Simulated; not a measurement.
Consider the following.

```yaml
crystal:
  lattice:
    - [3.65510, 0.00000, 0.00000]
    - [1.82755, 3.16541, 0.00000]
    - [0.00000, 0.00000, 17.92908]
  atoms:
    - { symbol: S, position: [0.66667, 0.66667, 0.41823] }
    - { symbol: Sn, position: [0.00000, 0.00000, 0.50000] }
    - { symbol: S, position: [0.33333, 0.33333, 0.58177] }
```

No spin polarisation.

Calculations: DFT with r2SCAN+rVV10, PAW potentials and a 500 eV plane-wave cutoff, no spin-orbit coupling. Γ-centred 10×10×1 mesh, Fermi–Dirac width 0.05 eV. The cell is a slab with vacuum along z.

**Question.** What is the computed gap character?

**Answer.** Indirect, Γ–M (31 % along) → M.

**Question.** What layer's space group (with vacuum) does the calculation give?

**Answer.** P-3m1 (No. 164).

Stability against distortions was not tested. The cell was made from SnS$_{2}$ in the CdI2 type structure (space group P-3m1, No. 164; layered, stacked along the Cartesian z axis) by this change: a free-standing slab of 1 layer (3 atoms, 3 a layer) is cut normal to the stacking axis, with 15 Å of vacuum and the in-plane cell relaxed.
